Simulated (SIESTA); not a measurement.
# Short convergence ladders for LiH (Fm-3m, 2 atoms in the cell)

```
CELL_PARAMETERS angstrom
      0.00000     2.05020     2.05020
      2.05020     0.00000     2.05020
      2.05020     2.05020     0.00000
ATOMIC_POSITIONS crystal
  Li 0.00000 0.00000 0.00000
  H  0.50000 0.50000 0.50000
```

Base method: GGA PBE, numerical atomic orbitals DZP, PseudoDojo PBE standard norm-conserving potentials (rewritten from UPF to PSML) in SIESTA 5.4.2.

Base settings: XC.functional = GGA; XC.authors = PBE; potentials = PseudoDojo PBE standard; PAO.BasisSize = DZP; PAO.EnergyShift = 0.005 Ry; MeshCutoff = 350 Ry; kgrid.MonkhorstPack = 10 10 10; OccupationFunction = FD; ElectronicTemperature = 0.05 eV; PAO.Polarization.NonPerturbative = true.

Core times come from one kind of shared machine, to one figure; runs under 30 s give none.

**The force threshold of a relaxation**

On LiH (I4mm, 2 atoms in the cell): one atom moved by 0.15 angstrom.

In this ladder: MD.TypeOfRun = FIRE; MD.Steps = 40.

The mesh stays at the base's, so the ladder's end is converged at best in this setting alone.

Only quantities that move along the ladder and can be compared are tabulated.

```tsv
MD.MaxForceTol	free energy less the last step's (meV/atom)	largest force left (eV/Å)	relaxation steps	core time / last (rough)
0.2 eV/Ang	4.95	0.1460	1	–
0.1 eV/Ang	2.27	0.0913	5	0.3
0.05 eV/Ang	0.58	0.0435	7	0.4
0.03 eV/Ang	0.12	0.0198	8	0.5
0.02 eV/Ang	0.12	0.0198	8	0.5
0.01 eV/Ang	0.02	0.0081	9	0.5
0.005 eV/Ang	0.01	0.0049	16	0.8
0.002 eV/Ang	0.00	0.0010	20	1.0
0.001 eV/Ang	0.00	0.0004	21	1
```

Coarsest MD.MaxForceTol that holds the free energy within 1 meV/atom of the last step, with all finer ones: 0.05 eV/Ang, at about 0.4 of the last step's time; the step before is off by 2.3 meV/atom.

Coarsest MD.MaxForceTol that holds the largest force left within 0.01 eV/Å of the last step, with all finer ones: 0.01 eV/Ang; the step before is off by 0.019 eV/Å.

**The size of the supercell around a displaced atom**

On LiH (Fm-3m, 4 atoms in the cell), and larger cells.

Steps: 2 x 1 x 1 supercell, one H atom moved by 0.02 angstrom along z; 2 x 2 x 1 supercell, one H atom moved by 0.02 angstrom along z; and so on, with the mesh thinned in proportion.

Only quantities that move along the ladder and can be compared are tabulated.

| atoms | largest change of a force by the displacement (eV/Å) | core time / last (rough) |
|---|---|---|
| 4 | 0.0356 | 0.1 |
| 8 | 0.0485 | 0.2 |
| 16 | 0.0482 | 0.3 |
| 24 | 0.0496 | 0.4 |
| 36 | 0.0502 | 0.6 |
| 54 | 0.0507 | 1 |

Smallest size that holds the largest change of a force by the displacement within 0.005 eV/Å of the last step, with all finer ones: 8, at about 0.2 of the last step's time; the step before is off by 0.015 eV/Å.

On the base run: the starting cell has typed, rounded lattice constants, without a prior relaxation at this level. Its lattice was rescaled by up to half a per cent. Values carry the incompleteness of an atom-centred basis.
